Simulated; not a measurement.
# A computed series for MgSe: pressure series

Consider MgSe in the rock salt structure (space group Fm-3m, No. 225; a = 5.472 Å).

Cell and atoms are relaxed at each pressure.

Computed with r2SCAN, no spin-orbit coupling.

| P (GPa) | V (Å³/atom) |
|---|---|
| -2.01 | 21.156 |
| -1.01 | 20.806 |
| 0.89 | 20.215 |
| 2.09 | 19.883 |
| 4.50 | 19.287 |
| 9.00 | 18.369 |
| 15.00 | 17.408 |
| 22.50 | 16.470 |
| 30.00 | 15.721 |

Problem. Fit a third-order Birch–Murnaghan equation of state.

Solution. Least squares on P(V) = (3B₀/2)[(V₀/V)^(7/3) − (V₀/V)^(5/3)]·[1 + (3/4)(B₀′ − 4)((V₀/V)^(2/3) − 1)] gives V₀ = 20.48 Å³/atom, B₀ = 66 GPa and B₀′ = 4.0.

Between the base and pressure 4.5 GPa the gap moves from 2.48 eV to 2.58 eV, a mean slope of 23 meV/GPa.

Load acts through the strain it causes; cell and atoms are relaxed under it. Whether these cells are dynamically stable was not tested. No other phases were tried under pressure.
